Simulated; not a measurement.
N on the 1x1 (100) surface of rock-salt MgO (cut with top plane Mg + O), one in a 1x1 cell, energies for each (9.0 Å²). Energies are against ½ N2(g), without zero-point or thermal terms; each row is named by its start.

Level of theory: PBE (plane waves to 420 eV, PAW).

Set-up: 9 atoms, 6.4 Å thick at the start under the adsorbate (thin: gaps and levels are the slab's own); mesh 6x6x1; 0.01 eV smearing; dipole correction on; 4 atoms held, the rest relaxed; each run with such symmetry as its start has; spin-polarised, no spin-orbit, no U, no dispersion correction.

A negative adsorption energy means that the adsorbate is more stable on the surface than in its reference. Starts that drift may end in the same place. Heights count from the host atoms within 0.3 Å of the top one.

```
starting site                                                  E_ads (eV)  height (Å)  nearest host atom (Å)                     bonded to  change of the vacuum step (eV)  lateral drift (Å)  moment (μB)
-------------------------------------------------------------  ----------  ----------  ---------------------  ----------------------------  ------------------------------  -----------------  -----------
top O (the adsorbate paired with a surface O atom)                   4.28        0.66                 O 1.46                      4 Mg + O                            0.41                0.0          1.0
top Mg                                                               5.23        2.41                Mg 2.41                            Mg                            0.98                0.0          3.0
hollow Mg-Mg-O-O (the adsorbate is not bonded to the surface)        5.28        2.42                Mg 2.84  none within bonding distance                            1.29                0.0          3.0
bridge Mg-O (span 2.1 Å)                                             5.23        2.41                Mg 2.41                            Mg                            0.98                1.0          3.0
```
